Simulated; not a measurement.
## GaN/Al0.375Ga0.625N wurtzite (0001) superlattice on GaN (the alloy is one fixed pattern in a 16-atom cell, repeated, and so ordered)

A (0001) superlattice of 6 layers of GaN and 6 of Al0.375Ga0.625N (both in the wurtzite type), in-plane lattice that of GaN; the cell holds Ga39N48Al9 (the alloy is one fixed pattern in a 16-atom cell, repeated, and so ordered). Offsets are the edge of Al0.375Ga0.625N less that of GaN.

Methods: PBE (plane waves to 420 eV, PAW); HSE06 (plane waves to 420 eV, PAW). Geometries and values that name no level are of the first. Scalar-relativistic, without spin–orbit coupling; PBE gaps are too small against experiment. Its k-point mesh 4×4×1, Fermi–Dirac width 0.01 eV. HSE06 ran on meshes of its own (9×9×4, 3×3×3); its edges and gaps are taken over the mesh and over extra points off it, mostly where PBE has its edges.

The period comes out as 31.15 Å, the in-plane lattice vector is 6.436 Å and the PBE gap of the superlattice over the mesh and listed points off it comes out as 1.91 eV. The slope of the mean potential energy in GaN is -1.2 MV/cm × e, the slope of the mean potential energy in Al0.375Ga0.625N comes out as +1.2 MV/cm × e and the valence offset, Al0.375Ga0.625N less GaN (PBE) comes out as -0.22 eV. The conduction offset, Al0.375Ga0.625N less GaN (PBE) is +0.47 eV. The alignment (PBE) is type I (straddling), the valence offset, Al0.375Ga0.625N less GaN (HSE06 edges on the PBE line-up) is -0.25 eV and the conduction offset, Al0.375Ga0.625N less GaN (HSE06 edges on the PBE line-up) comes out as +0.48 eV. The alignment (HSE06 edges on the PBE line-up) is type I (straddling).

```yaml
crystal:
  lattice:
    - [6.43629, 0.00000, 0.00000]
    - [-3.21814, 5.57399, 0.00000]
    - [0.00000, 0.00000, 31.14928]
  atoms:
    - { symbol: Ga, position: [0.16483, 0.33233, 0.00065] }
    - { symbol: Ga, position: [0.16483, 0.83251, 0.00065] }
    - { symbol: Ga, position: [0.66752, 0.33376, 0.00059] }
    - { symbol: Ga, position: [0.66772, 0.83386, 0.00040] }
    - { symbol: N, position: [0.16579, 0.33281, 0.06410] }
    - { symbol: N, position: [0.16579, 0.83299, 0.06410] }
    - { symbol: N, position: [0.66693, 0.33347, 0.06406] }
    - { symbol: N, position: [0.66706, 0.83353, 0.06394] }
    - { symbol: Ga, position: [0.33312, 0.16656, 0.08462] }
    - { symbol: Ga, position: [0.33322, 0.66661, 0.08454] }
    - { symbol: Ga, position: [0.83298, 0.16642, 0.08481] }
    - { symbol: Ga, position: [0.83298, 0.66656, 0.08481] }
    - { symbol: N, position: [0.33328, 0.16664, 0.14814] }
    - { symbol: N, position: [0.33332, 0.66666, 0.14809] }
    - { symbol: N, position: [0.83310, 0.16653, 0.14826] }
    - { symbol: N, position: [0.83310, 0.66657, 0.14826] }
    - { symbol: Ga, position: [0.16667, 0.33339, 0.16880] }
    - { symbol: Ga, position: [0.16667, 0.83328, 0.16880] }
    - { symbol: Ga, position: [0.66645, 0.33323, 0.16888] }
    - { symbol: Ga, position: [0.66639, 0.83319, 0.16888] }
    - { symbol: N, position: [0.16674, 0.33344, 0.23231] }
    - { symbol: N, position: [0.16674, 0.83331, 0.23231] }
    - { symbol: N, position: [0.66663, 0.33332, 0.23236] }
    - { symbol: N, position: [0.66655, 0.83327, 0.23236] }
    - { symbol: Ga, position: [0.33323, 0.16661, 0.25297] }
    - { symbol: Ga, position: [0.33328, 0.66664, 0.25304] }
    - { symbol: Ga, position: [0.83344, 0.16668, 0.25297] }
    - { symbol: Ga, position: [0.83344, 0.66676, 0.25297] }
    - { symbol: N, position: [0.33328, 0.16664, 0.31645] }
    - { symbol: N, position: [0.33339, 0.66669, 0.31657] }
    - { symbol: N, position: [0.83360, 0.16673, 0.31645] }
    - { symbol: N, position: [0.83360, 0.66687, 0.31645] }
    - { symbol: Ga, position: [0.16675, 0.33320, 0.33720] }
    - { symbol: Ga, position: [0.16675, 0.83355, 0.33720] }
    - { symbol: Ga, position: [0.66676, 0.33338, 0.33698] }
    - { symbol: Ga, position: [0.66700, 0.83350, 0.33713] }
    - { symbol: N, position: [0.16681, 0.33308, 0.40075] }
    - { symbol: N, position: [0.16681, 0.83373, 0.40075] }
    - { symbol: N, position: [0.66683, 0.33342, 0.40035] }
    - { symbol: N, position: [0.66728, 0.83364, 0.40063] }
    - { symbol: Ga, position: [0.33446, 0.16723, 0.42144] }
    - { symbol: Ga, position: [0.33384, 0.66692, 0.42116] }
    - { symbol: Ga, position: [0.83309, 0.16701, 0.42129] }
    - { symbol: Ga, position: [0.83309, 0.66608, 0.42129] }
    - { symbol: N, position: [0.34154, 0.17077, 0.48512] }
    - { symbol: N, position: [0.33417, 0.66708, 0.48454] }
    - { symbol: N, position: [0.82960, 0.17040, 0.48483] }
    - { symbol: N, position: [0.82960, 0.65920, 0.48483] }
    - { symbol: Ga, position: [0.16630, 0.33283, 0.50481] }
    - { symbol: Ga, position: [0.16630, 0.83347, 0.50481] }
    - { symbol: Al, position: [0.66773, 0.33386, 0.50487] }
    - { symbol: Ga, position: [0.66813, 0.83407, 0.50505] }
    - { symbol: N, position: [0.15954, 0.32942, 0.56814] }
    - { symbol: N, position: [0.15954, 0.83013, 0.56814] }
    - { symbol: N, position: [0.67484, 0.33742, 0.56656] }
    - { symbol: N, position: [0.67495, 0.83747, 0.56867] }
    - { symbol: Ga, position: [0.33575, 0.16787, 0.58748] }
    - { symbol: Ga, position: [0.33403, 0.66701, 0.58752] }
    - { symbol: Al, position: [0.83232, 0.16750, 0.58721] }
    - { symbol: Al, position: [0.83232, 0.66482, 0.58721] }
    - { symbol: N, position: [0.34155, 0.17077, 0.65089] }
    - { symbol: N, position: [0.33387, 0.66694, 0.65056] }
    - { symbol: N, position: [0.82884, 0.17053, 0.64875] }
    - { symbol: N, position: [0.82884, 0.65831, 0.64875] }
    - { symbol: Ga, position: [0.16448, 0.33180, 0.66999] }
    - { symbol: Ga, position: [0.16448, 0.83268, 0.66999] }
    - { symbol: Al, position: [0.66866, 0.33433, 0.66985] }
    - { symbol: Ga, position: [0.66927, 0.83464, 0.66991] }
    - { symbol: N, position: [0.15866, 0.32881, 0.73326] }
    - { symbol: N, position: [0.15866, 0.82985, 0.73326] }
    - { symbol: N, position: [0.67527, 0.33763, 0.73157] }
    - { symbol: N, position: [0.67544, 0.83772, 0.73359] }
    - { symbol: Ga, position: [0.33572, 0.16786, 0.75245] }
    - { symbol: Ga, position: [0.33392, 0.66696, 0.75235] }
    - { symbol: Al, position: [0.83192, 0.16730, 0.75236] }
    - { symbol: Al, position: [0.83192, 0.66462, 0.75236] }
    - { symbol: N, position: [0.34140, 0.17070, 0.81590] }
    - { symbol: N, position: [0.33369, 0.66685, 0.81540] }
    - { symbol: N, position: [0.82822, 0.17027, 0.81388] }
    - { symbol: N, position: [0.82822, 0.65795, 0.81388] }
    - { symbol: Ga, position: [0.16430, 0.33194, 0.83492] }
    - { symbol: Ga, position: [0.16430, 0.83236, 0.83492] }
    - { symbol: Al, position: [0.66822, 0.33411, 0.83504] }
    - { symbol: Ga, position: [0.66856, 0.83428, 0.83497] }
    - { symbol: N, position: [0.15845, 0.32911, 0.89814] }
    - { symbol: N, position: [0.15845, 0.82935, 0.89814] }
    - { symbol: N, position: [0.67483, 0.33741, 0.89687] }
    - { symbol: N, position: [0.67462, 0.83731, 0.89862] }
    - { symbol: Ga, position: [0.33438, 0.16719, 0.91732] }
    - { symbol: Ga, position: [0.33325, 0.66663, 0.91757] }
    - { symbol: Al, position: [0.83215, 0.16692, 0.91734] }
    - { symbol: Al, position: [0.83215, 0.66523, 0.91734] }
    - { symbol: N, position: [0.33354, 0.16677, 0.98059] }
    - { symbol: N, position: [0.33305, 0.66653, 0.98075] }
    - { symbol: N, position: [0.83244, 0.16668, 0.97884] }
    - { symbol: N, position: [0.83244, 0.66577, 0.97884] }
```
